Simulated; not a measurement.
ZnTe under load (space group R3m), the program with r2SCAN with spin-orbit coupling, rigid bands. Condition of this run: uniaxial stress along [111] of -1 GPa (compression positive) (the target of the relaxation). Band gap 1.44 eV, N_c = 9.25e17 cm⁻³ and N_v = 7.24e18 cm⁻³ at 300 K, conductivity masses of 0.116 mₑ (electrons) and 0.426 mₑ (holes). Take k_BT = 0.02585 eV.

**Question.** What built-in voltage has an abrupt junction with N_A = 1e17 and N_D = 1e17 cm⁻³, all dopants ionised?

**Answer.** V_bi = E_g/e − (k_BT/e) ln(N_c N_v/(N_A N_D)) = 1.44 − 0.02585 × 6.51 = 1.27 V, for the computed gap.

**Question.** What thermal injection velocity √(2k_BT/πm) limits a ballistic channel?

**Answer.** 1.58e7 cm/s for electrons and 8.24e6 cm/s for holes, a ratio of √(m_h/m_e) = 1.92, for dilute carriers.

**Question.** A film of it is 8 nm thick. Estimate the confinement energies in an infinite well.

**Answer.** ħ²π²/(2m t²) = 0.376 eV·nm²/(m/mₑ × t²) gives 50.7 meV for electrons and 13.8 meV for holes, so the gap would widen to about 1.50 eV. Finite barriers and nonparabolic bands lower this, and with several valleys or bands the heaviest mass along the normal sets the lowest level, not this average.

Rigid bands with the computed gap; masses take one relaxation time for all states.
